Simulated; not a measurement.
**HfO2 under a change: uniaxial strain ε_zz = −3.00 %**

The reference is HfO$_{2}$ in the fluorite structure (space group Fm-3m, No. 225; a = 5.098 Å). Axes: x, y, z lie along the cube axes.

The change: the cell is compressed by 3.00 % along z with no lateral relaxation, atoms relaxed at fixed cell.

Computed with PBE (plane waves to 420 eV, PAW, scalar-relativistic without spin-orbit coupling). Γ-centred 11×11×11 mesh, Fermi–Dirac width 0.05 eV.

| quantity | base | changed | shift |
|---|---|---|---|
| volume per atom | 11.04 Å³ | 10.71 Å³ | -0.33 Å³ |
| energy relative to the base (free energy F) | 0 meV/atom | +18 meV/atom | +18 meV/atom |
| pressure (mean of the normal stresses, compression positive) | 0.00 GPa | 8.03 GPa | +8.023 GPa |
| band gap | 3.75 eV | 3.52 eV | -0.23 eV |
| gap character | – | indirect, M → Γ | – |
| smallest direct gap | 3.75 eV | 3.58 eV | -0.17 eV |
| electron mass | 1.2 mₑ along k, 0.74 mₑ across (at X) | 1.7 mₑ along z, 0.56 mₑ across (at Γ) | – |
| hole mass | – | 0.29 mₑ along k, 2.7 mₑ across (at X) | – |
| stress (xx, yy, zz, yz, xz, xy; compression positive) | – | (3.29, 3.29, 17.51, 0.00, 0.00, 0.00) GPa | – |

With Hf present, leaving out spin-orbit coupling can change the band edges. Effective masses come from finite differences of ±0.01 Å⁻¹. Along k means along the line from Γ to the band edge. Whether these cells are dynamically stable was not tested. This is not the structure that HfO2 has at room temperature and ambient pressure. k-point labels follow each cell's own Brillouin zone.

The program is a quantum-chemistry and plane-wave code.
